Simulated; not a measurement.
**What tensor shear ε_xy = +2.00 % does to Ir**

The parent structure is Ir in the fcc (Cu type) structure (space group Fm-3m, No. 225; a = 3.872 Å; relaxed with 0.1 eV smearing). Axes: x, y, z lie along the cube axes.

Now apply this change: a pure shear with ε_xy = ε_yx = 0.0200; the atoms relax in the strained cell.

Level of theory: PBE/PAW, no spin-orbit coupling. Γ-centred 29×29×29 mesh, Fermi–Dirac width 0.1 eV.

| quantity | base | changed | shift |
|---|---|---|---|
| volume per atom | 14.51 Å³ | 14.50 Å³ | -0.01 Å³ |
| shortest interatomic distance | 2.738 Å | 2.683 Å | -0.055 Å |
| energy relative to the base (free energy F) | 0 meV/atom | +19 meV/atom | +19 meV/atom |
| pressure (mean of the normal stresses, compression positive) | 0.0 GPa | 0.8 GPa | +0.8 GPa |
| band gap | zero | zero | – |
| stress (xx, yy, zz, yz, xz, xy; compression positive) | – | (1.2, 1.2, 0.0, 0.0, 0.0, -10.2) GPa | – |

Final structure:

```xyz
1
Lattice="0.0387 1.9358 1.9358 1.9358 0.0387 1.9358 1.9745 1.9745 0.0000" Properties=species:S:1:pos:R:3 pbc="T T T"
Ir     0.0000     0.0000     0.0000
```

Stability against distortions was not tested. The final runs are not spin-polarised.
